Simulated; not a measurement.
# By hand: energy of one form of Zr over another

Subject: the energy of one form of Zr over another. The value is E(A) − E(B), in meV per atom.

A: Zr (P6/mmm), 3 atoms in the cell; this is a structure built by hand that this text hasn't matched to a measured one.
```
Zr
1.0
    0.00000     0.00000     3.14553
    5.04758     0.00000     0.00000
   -2.52379     4.37133     0.00000
Zr
3
Direct
  0.00000   0.00000   0.00000
  0.50000   0.66667   0.33333
  0.50000   0.33333   0.66667
```

B: Zr (bcc, Im-3m), 1 atom in the cell. Conventional cell: a = 3.578 Å, b = 3.578 Å, c = 3.578 Å, α = 90.00°, β = 90.00°, γ = 90.00°.

Setting: static, neutral cells (PAW) whose structures rest at the PBE level. The program runs with its PAW set soft_1. Other levels take these structures. The lattices are those relaxed with PBE, so at other levels the solids can be strained, which adds to the spread. A dispersion term (D3(BJ), or D4 for r2SCAN) was computed beside these levels and is taken off wherever the name lacks it. No phonons were computed, so the higher form may be unstable once its symmetry is let go.

Total energies of the cells in eV, at zero smearing width. They compare only within one column; the weights balance every element.

| cell | atoms | weight | PBE | PBE+D3(BJ) |
|---|---|---|---|---|
| A: Zr (P6/mmm) | 3 | +1 | -12551.58270 | -12553.17765 |
| B: Zr (bcc) | 1 | −3 | -4183.77677 | -4184.31373 |

PBE: (-12551.58270) − 3 × (-4183.77677) = -0.252 eV; dividing by 3 atoms gives -84 meV/atom.

PBE+D3(BJ): (-12553.17765) − 3 × (-4184.31373) = -0.236 eV; dividing by 3 atoms gives -79 meV/atom.

What follows from the PBE value: Against the thermal energy at 300 K, k_BT = 25.9 meV, the difference of 84.1 meV per atom is 3.2 k_BT. To turn the order at 1000 K, where k_BT = 86.2 meV, the higher one would need 0.98 k_B per atom more entropy.
